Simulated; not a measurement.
Pair distribution function (Al-Sb) of AlSb (zinc blende), cell Al32Sb32, with the crystal as the starting point [in the run: it stayed crystalline; mean temperature 944 K (target 1000 K); density 4.01 g/cm³, volume +6 % from the start crystal's; Γ point only, which a denser mesh shifts by -0.2 GPa in pressure and 0.03 eV/Å in forces], from MD at 944 K. These are PBE (plane waves, PAW) values and carry that method's errors. Volume per atom 30.81 Å³, mean pressure 0.1 GPa.

(r (Å), g(r)): (1.74, 0.00); (1.78, 0.00); (1.82, 0.00); (1.86, 0.00); (1.90, 0.00); (1.94, 0.00); (1.98, 0.00); (2.02, 0.00); (2.06, 0.00); (2.10, 0.00); (2.14, 0.00); (2.18, 0.00); (2.22, 0.00); (2.26, 0.01); (2.30, 0.00); (2.34, 0.03); (2.38, 0.10); (2.42, 0.38); (2.46, 0.88); (2.50, 1.90); (2.54, 3.23); (2.58, 4.94); (2.62, 6.77); (2.66, 7.88); (2.70, 8.48); (2.74, 7.69); (2.78, 6.69); (2.82, 5.12); (2.86, 4.04); (2.90, 2.72); (2.94, 1.99); (2.98, 1.22); (3.02, 0.77); (3.06, 0.51); (3.10, 0.31); (3.14, 0.13); (3.18, 0.09); (3.22, 0.06); (3.26, 0.02); (3.30, 0.02); (3.34, 0.01); (3.38, 0.01); (3.42, 0.00); (3.46, 0.00); (3.50, 0.00); (3.54, 0.00); (3.58, 0.00); (3.62, 0.00); (3.66, 0.00); (3.70, 0.00); (3.74, 0.00); (3.78, 0.00); (3.82, 0.00); (3.86, 0.00); (3.90, 0.00); (3.94, 0.00); (3.98, 0.00); (4.02, 0.00); (4.06, 0.00); (4.10, 0.00); (4.14, 0.00); (4.18, 0.00); (4.22, 0.01); (4.26, 0.01); (4.30, 0.01); (4.34, 0.01); (4.38, 0.01); (4.42, 0.04); (4.46, 0.05); (4.50, 0.11); (4.54, 0.13); (4.58, 0.20); (4.62, 0.29); (4.66, 0.42); (4.70, 0.57); (4.74, 0.75); (4.78, 0.93); (4.82, 1.23); (4.86, 1.46); (4.90, 1.75); (4.94, 2.08); (4.98, 2.41); (5.02, 2.78); (5.06, 2.95); (5.10, 3.23); (5.14, 3.38); (5.18, 3.38); (5.22, 3.48); (5.26, 3.30); (5.30, 3.17)

Question: From the above, determine where the first shell ends and the number of neighbours in it.

Answer: g is nil from 3.4 to 4.2 Å, so any cut there serves; 4.0 Sb round each Al and 4.0 Al round each Sb in the shell, from n = 4πρ∫r²g(r)dr.
